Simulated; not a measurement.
Surface: alpha-Al2O3(0001), fully hydroxylated, (sqrt3 x sqrt3)R30 cell, 3 oxygen layers, lowest OH layer fixed; cell 8.3 x 8.3 Å at 120°; about 4 Å thick over its heavy atoms, 18 atoms held. Method: PBE-D3(BJ) (plane waves to 420 eV, PAW). Sampling: 1x1x1 k points. The slab states were run without spin polarisation. A thicker slab, a larger cell or a denser mesh can move such energies by a tenth of an eV or more. All energies are electronic energies at 0 K, without vibrations. Relaxed states are local minima reached from one prepared geometry each.

One SiH2Cl2 a cell is brought to alpha-Al2O3(0001). Relaxed result near the molecule:

```csv
atom,x (Å),y (Å),z (Å)
O(1),-1.697,2.815,6.207
O(5),-1.557,0.070,6.209
O(7),-4.019,1.298,6.181
Al(9),-2.427,1.403,5.299
H(48),0.934,0.863,7.053
H(51),-3.584,4.380,7.051
H(53),-1.298,0.440,7.067
H(54),-1.481,4.839,7.001
H(55),-4.474,2.161,6.199
Si(a0),-2.529,2.194,9.436
Cl(a1),-2.414,4.263,9.371
Cl(a2),-0.622,1.382,9.371
H(a3),-3.322,1.688,8.293
H(a4),-3.064,1.866,10.782
```

### Question
What is the adsorption energy against the free SiH2Cl2 and the slab before, and how much of it is dispersion?

### Answer
-0.55 eV (negative: bound); the D3 term gives -0.46 eV of it. Nearest contact to the surface: H(a3)...O(7) 2.26 Å. This hydrogen sits on silicon and is hydridic, so the contact is no ordinary hydrogen bond.
